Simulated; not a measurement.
Start from Bi2Se3 in the Bi2Te3 type structure (space group R-3m, No. 166; a = 4.081 Å, c = 27.666 Å (hexagonal axes)).

One thing is altered: a free-standing slab of 1 layer (5 atoms, 5 a layer) is cut normal to the stacking axis, with 15 Å of vacuum and the in-plane cell relaxed.

Levels (PAW): PBEsol-D3(BJ) (420 eV, no spin-orbit coupling); PBEsol+SOC (420 eV, noncollinear with spin-orbit coupling).

The geometry is relaxed with PBEsol-D3(BJ).

| Quantity | Result |
|---|---|
| PBEsol-D3(BJ) width of the top valence band | 0.63 eV |
| PBEsol-D3(BJ) smallest direct gap | 1.26 eV |
| PBEsol-D3(BJ) band gap | 0.92 eV |
| PBEsol-D3(BJ) electron mass | 0.11 mₑ (at Γ) |

Q: How does going to PBEsol+SOC change the width of the top valence band, smallest direct gap, band gap and electron mass?

A: The width of the top valence band decreases by 0.04 eV (0.63 eV → 0.59 eV); the smallest direct gap drops by 0.53 eV, from 1.26 eV to 0.73 eV; the band gap falls by 0.50 eV (0.92 eV → 0.42 eV); the electron mass (in plane) changes from 0.11 mₑ (at Γ) to 0.13 mₑ (at Γ).

Single points use the geometry relaxed with PBEsol-D3(BJ). Differences between runs with and without spin-orbit coupling are approximate. Spin-orbit coupling, missing from the scalar runs, can matter with Bi. Masses are band curvatures over ±0.01 Å⁻¹ around the edge. Whether these cells are dynamically stable was not tested. The runs without spin-orbit coupling are not spin-polarised.
